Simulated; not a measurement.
Consider a 64-atom cell of (Al,In)As started in the zinc blende structure, site fractions Al 0.500, In 0.500, short-range order +0.02 among the nearest mixed sites of the first mixed sublattice (0 is random, a negative value favours unlike neighbours), space group P1 at the end. Its start:

```xyz
64
Lattice="11.9217 0.0003 -0.0002 0.0003 11.9220 0.0000 -0.0002 0.0000 11.9222" Properties=species:S:1:pos:R:3 pbc="T T T"
In     5.9725    -0.0411     0.0134
Al     8.9845     3.0753     0.0086
In     8.9964    -0.0054     2.9751
In    -0.0646     0.0466     0.0701
In     2.9770     3.0018     0.0636
Al     6.0543     5.9485     0.0666
Al     8.9086     8.8915     0.0611
Al     2.9479    -0.0132     3.0128
In     5.9351     3.0276     2.9966
Al     8.9620     5.9839     2.9225
In     5.9843     0.0776     5.9290
In     8.9334     2.9801     5.9348
Al     8.9464     0.0066     8.9443
Al    -0.0483     5.9658     0.1058
In     2.9789     8.8777     0.1134
Al    -0.0007     3.0676     2.9866
Al     2.9402     5.9505     3.0187
Al     5.9628     8.8369     2.9368
Al     0.0194    -0.0071     5.9224
Al     2.9560     3.0459     5.9206
Al     5.8976     5.9358     5.9133
In     9.0029     8.9086     5.9187
In     2.9598     0.0863     8.9093
Al     5.9947     3.0541     8.9173
In     8.9233     5.9344     9.0110
Al     0.0115     8.9080     2.9979
Al     0.0158     5.9283     5.8257
In     2.9522     8.9050     5.8311
In    -0.0113     2.9461     8.9362
In     3.0222     5.9086     8.8964
In     6.0231     8.9271     8.9900
In    -0.0828     8.9080     8.9217
As     7.5473     1.6011     1.4117
As    10.4202     4.4648     1.5204
As    10.6129     1.5190     4.4591
As     1.4744     1.5098     1.6901
As     4.4614     4.6776     1.5100
As     7.4737     7.4323     1.5034
As    10.4404    10.2259     1.5035
As     4.2894     1.5204     4.4600
As     7.4797     4.6590     4.4470
As    10.5079     7.3564     4.3410
As     7.4682     1.5155     7.6173
As    10.5181     4.5825     7.3584
As    10.2459     1.5150    10.4497
As     1.3994     7.3409     1.6216
As     4.4766    10.4270     1.6918
As     1.5120     4.4724     4.4369
As     4.5327     7.3372     4.3520
As     7.3610    10.3292     4.3635
As     1.4835     1.5286     7.2381
As     4.5543     4.3675     7.3355
As     7.3802     7.3358     7.3480
As    10.4261    10.6107     7.4186
As     4.5744     1.6095    10.3659
As     7.3689     4.3916    10.5373
As    10.4163     7.4364    10.6346
As     1.3745    10.4856     4.3631
As     1.3972     7.3486     7.3385
As     4.4646    10.4023     7.4249
As     1.3803     4.5741    10.5332
As     4.5685     7.3332    10.5471
As     7.6602    10.4198    10.4650
As     1.4847    10.4259    10.4587
```

The mixing enthalpy is taken against the end members in the zinc blende type, relaxed in the same cell and mesh.

Calculation: PBE (plane waves to 420 eV, PAW). Scalar-relativistic, without spin–orbit coupling; PBE gaps are too small against experiment. Its k-point mesh 2×2×2 shifted by 0.5, 0.5, 0.5, Fermi–Dirac width 0.01 eV.

```
end member  weight  volume per atom (Å³)  PBE gap (eV)
----------  ------  --------------------  ------------
AlAs         0.500                 23.52          1.51
InAs         0.500                 29.65          0.00
```

Problem. Predict the alloy's volume, bond lengths, mixing enthalpy and gap.

Solution. 
| Property | Result |
|---|---|
| volume per atom | 26.32 Å³ |
| As–In bonds (within 1.22 times the sum of covalent radii) | 2.654 Å on average, from 2.613 to 2.696 (64) |
| Al–As bonds (within 1.22 times the sum of covalent radii) | 2.503 Å on average, from 2.464 to 2.558 (64) |
| mixing enthalpy per site of the mixed sublattice | 30 meV |
| departure of the mean lattice parameter from Vegard's line | -0.2 % |
| PBE gap over the mesh and listed points off it | 0.50 eV |
